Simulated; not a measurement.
**Co: uniaxial strain ε_xx = −2.31 %**

Consider Co in the hcp (Mg type) structure (space group P6_3/mmc, No. 194; a = 2.494 Å, c = 4.037 Å; ferromagnetic; relaxed with 0.1 eV smearing). Axes: x lies along a and z along c of the hexagonal cell.

One thing is altered: the cell is compressed by 2.31 % along x with no lateral relaxation, atoms relaxed at fixed cell.

The values are results of PBE/PAW, no spin-orbit coupling, earlier PAW set, not measurements. Γ-centred 26×26×14 mesh, Fermi–Dirac width 0.1 eV.

The volume per atom decreases by 0.25 Å³ to 10.62 Å³ and the space group becomes Cmcm (No. 63) (base: P6_3/mmc (No. 194)). The shortest interatomic distance falls by 0.043 Å to 2.436 Å and the energy grows by 7.0 meV/atom. The pressure (mean of the normal stresses, compression positive) goes from zero to 5.4 GPa and the band gap stays zero. The magnetic state remains ferromagnetic and the largest site moment stays essentially unchanged (1.69 μB against 1.67 μB). The largest internal atomic displacement comes out as 0.012 Å and the stress (xx, yy, zz, yz, xz, xy; compression positive) is (9.3, 4.1, 2.7, 0.0, 0.0, 0.0) GPa.

Final structure:

```yaml
crystal:
  lattice:
    - [2.43596, 0.00000, 0.00000]
    - [-1.21798, 2.15949, 0.00000]
    - [0.00000, 0.00000, 4.03671]
  atoms:
    - { symbol: Co, position: [0.33605, 0.67211, 0.75000] }
    - { symbol: Co, position: [0.66395, 0.32789, 0.25000] }
```

Other magnetic orders, which the real material may have, were not ruled out. Stability against distortions was not tested.
